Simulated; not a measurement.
## A computed series for Pd: point defects

Consider a 12-atom supercell of Pd in the fcc (Cu type) structure (space group Fm-3m, No. 225) at its relaxed geometry.

```
Pd
1.0
    0.00000     3.94276     3.94276
    3.94276    -3.94276     3.94276
    3.94276     3.94276     0.00000
Pd
12
Cartesian
  0.00000   0.00000   0.00000
  1.97138   1.97138   0.00000
  1.97138   0.00000   1.97138
  3.94276   1.97138   1.97138
  3.94276   0.00000   3.94276
  5.91414   1.97138   3.94276
  0.00000   1.97138   1.97138
  5.91414   0.00000   5.91414
  1.97138   1.97138   3.94276
  3.94276   3.94276   3.94276
  3.94276   1.97138   5.91414
  5.91414   3.94276   5.91414
```

One neutral defect a cell, atoms relaxed at fixed cell.

Computed with an electronic-structure code, PBE, PAW, cutoff 420 eV, spin-orbit coupling left out.

```tsv
case	largest displacement of a host atom from its site in the perfect cell	pressure
perfect supercell	–	0.1 GPa
Pd vacancy, symmetric start	0.03 Å	-4.3 GPa
Pt on a Pd site	0.02 Å	0.2 GPa
Li interstitial (started 1.97 Å from the nearest host atom), symmetric start	0.15 Å	12.1 GPa
Pd interstitial (started 1.71 Å from the nearest host atom)	1.12 Å	33.2 GPa
Ir on a Pd site	0.05 Å	-1.3 GPa
```

The cell is small, so the values are those of an ordered compound at a high defect concentration; dilute-limit values will differ. Defects with a symmetric start kept the site's symmetry and may sit on a saddle; the others started slightly shaken. The final runs are not spin-polarised. Pd lies near a magnetic instability that expansion can trigger; it was not tested.
